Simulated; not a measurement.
**Effect of tensor shear ε_xy = +0.86 % on ZnS**

The parent structure is ZnS in the zinc blende structure (space group F-43m, No. 216; a = 5.443 Å). Axes: x, y, z lie along the cube axes.

Now apply this change: a pure shear with ε_xy = ε_yx = 0.0086; the atoms relax in the strained cell.

Calculations: PBE, PAW, 420 eV (without spin-orbit coupling). k-mesh 10×10×10 (Γ-centred); smearing 0.05 eV (Fermi–Dirac).

The space group changes from F-43m (No. 216) to Imm2 (No. 44) and the shortest interatomic distance decreases by 0.004 Å, from 2.357 Å to 2.353 Å. The energy goes up by 0.9 meV/atom and the pressure (mean of the normal stresses, compression positive) remains 0.01 GPa. The band gap drops by 0.05 eV, from 2.02 eV to 1.97 eV and the gap character stays direct at Γ. The valence-band top at Γ (three highest levels, from the VBM) becomes 0.00, -0.05, -0.09 eV (base: 0.00, 0.00, 0.00 eV) and the valley order (the lowest conduction-band minima on the path, energy above the VBM, named in the base's zone) goes from Γ 2.02 eV; L along ⟨111⟩ 3.26 eV; X along ⟨100⟩ 3.45 eV to Γ 1.97 eV; L along [1-11] 3.15 eV; L along [11-1] 3.28 eV; X along [001] 3.38 eV. The stress (xx, yy, zz, yz, xz, xy; compression positive) amounts to (0.01, 0.01, 0.00, 0.00, 0.00, -0.79) GPa.

Stability against distortions was not tested. Labels are those of the standard path for the cell's own space group.
